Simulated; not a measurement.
# N on the 1x1 (101) (indexed on the two-atom tetragonal cell) surface of TiAl (cut with top plane Al + Ti), one in a 2x1 cell, started at the site 'hollow Al-Ti-Ti over Al at depth 2.4 Å'

Computed with PBE (plane waves to 420 eV, PAW).

Model: 17-atom slab, 7.1 Å thick at the start under the adsorbate (thin: gaps and levels are the slab's own), 5x6x1 mesh, Fermi-Dirac 0.1 eV, dipole correction, 8 atoms held, the rest relaxed; held to the start's symmetry, so lower structures may exist; no spin, no spin-orbit, no U, no dispersion correction. At the end it is bonded to Al + 2 Ti. In PBE this state lies 0.07 eV over the lowest of the starts that converged ('bridge Ti-Ti (span 2.8 Å)').

The adsorption energy against ½ N2(g) is -1.89 eV and the work function of the top face comes out as 4.85 eV. The change of the work function is 0.55 eV and the change of the step from the bottom to the top vacuum level, against the clean slab is 0.57 eV. The energy released by relaxation is 2.71 eV and the height of the binding atom over the mean of the host atoms within 0.3 Å of the top one comes out as 0.925 Å. The nearest host atoms of the binding atom is Ti at 1.87 Å, Ti at 1.87 Å, Al at 1.93 Å and the largest move of a host atom comes out as 0.14 Å. The cost is roughly 4 core-minutes.

A negative adsorption energy means that the adsorbate is more stable on the surface than in its reference.
